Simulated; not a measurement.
# Converging the k-point mesh: TiAl (P4mm, 2 atoms in the cell)

```
TiAl
1.0
    2.84415     0.00000     0.00000
    0.00000     2.84415     0.00000
    0.00000     0.00000     4.09035
Ti Al
1 1
Direct
  0.00000   0.00000   0.01222
  0.50000   0.50000   0.50000
```

Method of the run: PBE, PAW files (plane waves).

Base settings: basis.ecutwfc = 30.9 Ry; kpoints.mp_grid.grid = 12 12 8; hamiltonian.xc = pbe; hamiltonian.pseudopotentials = {kind: paw} (the program's default PAW files); scf.occupations.method = gaussian; scf.occupations.width = 0.0073 Ry.

The second cell is the first with its lattice scaled by 0.98.

Only quantities that move along the ladder and can be compared are tabulated.

The count of work is k-points × plane waves × bands × iterations; it is no time. Core times come from one kind of shared machine, to one figure; runs under 30 s give none.

The starting cell has typed, rounded lattice constants, without a prior relaxation at this level. Its lattice was rescaled by up to half a per cent. One atom was moved a little off its site on purpose. Spin polarisation is off. The program's pressure includes its estimate of the finite-basis (Pulay) stress.

Steps (kpoints.mp_grid.grid): 2 2 2; 3 3 2; 3 3 3; 4 4 3; 5 5 3; 5 5 4; 6 6 4; 7 7 5; 8 8 6; 9 9 6; 10 10 7; 11 11 8; 12 12 8; 12 12 9; 13 13 10; 15 15 11; 17 17 12; 18 18 13; 20 20 14; 22 22 16; 25 25 17; 28 28 19; 31 31 21; 34 34 24; 38 38 26.

**Question.** What is the coarsest kpoints.mp_grid.grid that holds the energy of the compressed cell less the first within 1 meV/atom of the last step, with all finer ones?

**Answer.** 6 6 4, at 0.0089 of the last step's count of work; the step before is off by 1.1 meV/atom.

**Question.** What is the coarsest kpoints.mp_grid.grid that holds the forces within 0.01 eV/Å of the last step, with all finer ones?

**Answer.** 8 8 6, at 0.020 of the last step's count of work; the step before is off by 0.016 eV/Å.

**Question.** What is the coarsest kpoints.mp_grid.grid that holds the pressure within 0.1 GPa of the last step, with all finer ones?

**Answer.** 7 7 5, at 0.010 of the last step's count of work; the step before is off by 0.11 GPa.

| kpoints.mp_grid.grid | free energy less the last step's (meV/atom) | energy of the compressed cell less the first (meV/atom) | pressure (GPa) | largest difference of a force vector from the last step's (eV/Å) | count of work / last | core time / last (rough) |
|---|---|---|---|---|---|---|
| 2 2 2 | -199.28 | -7.18 | -4.24 | 0.571 | 0.0028 | – |
| 3 3 2 | 16.36 | -0.61 | -3.42 | 0.052 | 0.0020 | – |
| 3 3 3 | 9.65 | 2.06 | -3.01 | 0.078 | 0.0018 | – |
| 4 4 3 | 37.67 | 9.48 | -1.91 | 0.003 | 0.0036 | – |
| 5 5 3 | 29.48 | 11.13 | -1.64 | 0.018 | 0.0041 | – |
| 5 5 4 | 29.44 | 9.96 | -1.77 | 0.013 | 0.0054 | – |
| 6 6 4 | -1.10 | 9.73 | -1.87 | 0.009 | 0.0089 | – |
| 7 7 5 | 1.49 | 9.09 | -1.94 | 0.016 | 0.010 | – |
| 8 8 6 | 2.46 | 9.01 | -1.95 | 0.003 | 0.020 | – |
| 9 9 6 | 1.94 | 9.18 | -1.93 | 0.008 | 0.020 | – |
| 10 10 7 | -0.19 | 9.10 | -1.93 | 0.004 | 0.029 | – |
| 11 11 8 | -1.51 | 9.01 | -1.95 | 0.009 | 0.036 | – |
| 12 12 8 | -1.16 | 8.83 | -1.98 | 0.008 | 0.048 | – |
| 12 12 9 | -0.94 | 8.78 | -1.99 | 0.008 | 0.048 | – |
| 13 13 10 | 0.65 | 8.73 | -1.99 | 0.004 | 0.057 | – |
| 15 15 11 | -0.34 | 8.77 | -1.98 | 0.003 | 0.073 | – |
| 17 17 12 | 0.07 | 8.82 | -1.98 | 0.001 | 0.11 | – |
| 18 18 13 | -0.06 | 8.87 | -1.97 | 0.002 | 0.13 | – |
| 20 20 14 | -0.24 | 8.78 | -1.98 | 0.002 | 0.18 | – |
| 22 22 16 | 0.12 | 8.86 | -1.97 | 0.002 | 0.24 | – |
| 25 25 17 | -0.02 | 8.79 | -1.98 | 0.000 | 0.28 | 0.3 |
| 28 28 19 | -0.06 | 8.84 | -1.98 | 0.000 | 0.41 | 0.4 |
| 31 31 21 | 0.05 | 8.86 | -1.97 | 0.001 | 0.51 | 0.4 |
| 34 34 24 | 0.02 | 8.83 | -1.98 | 0.000 | 0.76 | 0.9 |
| 38 38 26 | 0.00 | 8.84 | -1.98 | 0.000 | 1.0 | 1 |

The energy difference between the two cells stays within 1 meV/atom of the last step's from 6 6 4 on, the total only from 12 12 9 on: much of the error is common to both cells and cancels.

Two neighbours can agree and both be off: 5 5 3 and 5 5 4 differ by 0.04 meV/atom in the free energy, yet lie about 29 meV/atom from the last step.

Keys are those of the program.
